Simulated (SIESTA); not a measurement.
Band structure of GeSe (Pnma, 8 atoms in the cell).

```yaml
crystal:
  lattice:
    - [11.36859, 0.00000, 0.00000]
    - [0.00000, 3.82506, 0.00000]
    - [0.00000, 0.00000, 4.71100]
  atoms:
    - { symbol: Ge, position: [0.12910, 0.25000, 0.11900] }
    - { symbol: Ge, position: [0.87090, 0.75000, 0.88100] }
    - { symbol: Ge, position: [0.37090, 0.75000, 0.61900] }
    - { symbol: Ge, position: [0.62910, 0.25000, 0.38100] }
    - { symbol: Se, position: [0.84928, 0.25000, 0.51547] }
    - { symbol: Se, position: [0.15072, 0.75000, 0.48453] }
    - { symbol: Se, position: [0.65072, 0.75000, 0.01547] }
    - { symbol: Se, position: [0.34928, 0.25000, 0.98453] }
```

Computed with GGA PBE, numerical atomic orbitals DZP, PseudoDojo PBE standard norm-conserving potentials (rewritten from UPF to PSML) (SIESTA).

Settings: XC.functional = GGA; XC.authors = PBE; potentials = PseudoDojo PBE standard; PAO.BasisSize = DZP; PAO.EnergyShift = 0.01 Ry; MeshCutoff = 400 Ry; kgrid.MonkhorstPack = 1 3 3; OccupationFunction = FD; ElectronicTemperature = 10 K; MaxSCFIterations = 150; SCF.Mixer.Method = Broyden; SCF.Mixer.Weight = 0.1; SCF.Mixer.History = 6; SCF.DM.Tolerance = 1.0E-05.

The starting cell comes from a database of computed structures (which also holds hypothetical and non-ambient phases and stackings), without a prior relaxation at this level. Its lattice was rescaled by a random factor within 2.5 % of one. Values carry the incompleteness of an atom-centred basis.

Predict the gap along the standard path and the places of the band edges.

The gap along the path is 0.92 eV, from Γ to a point between Γ and X; the smallest direct gap on it is 0.97 eV. Another conduction valley lies within 0.1 eV, so the order of the valleys is not sure.

Levels in eV from the top of the valence band on the path, bands 57 to 61:
```json
[
 {"point": "Γ", "57": "-1.34", "58": "-0.94", "59": "-0.78", "60": "0.00", "61": "0.97"},
 {"point": "X", "57": "-1.64", "58": "-1.64", "59": "-1.28", "60": "-1.28", "61": "1.00"},
 {"point": "S", "57": "-1.78", "58": "-1.78", "59": "-1.31", "60": "-1.31", "61": "2.91"},
 {"point": "Y", "57": "-1.04", "58": "-1.04", "59": "-0.51", "60": "-0.51", "61": "1.43"},
 {"point": "Z", "57": "-1.53", "58": "-1.53", "59": "-0.38", "60": "-0.38", "61": "2.13"},
 {"point": "U", "57": "-1.62", "58": "-1.62", "59": "-1.62", "60": "-1.62", "61": "1.46"},
 {"point": "R", "57": "-1.35", "58": "-1.35", "59": "-1.35", "60": "-1.35", "61": "2.72"},
 {"point": "T", "57": "-0.78", "58": "-0.78", "59": "-0.56", "60": "-0.56", "61": "1.47"}
]
```

Higher empty bands are left out: an atom-centred basis made for the valence describes them poorly.
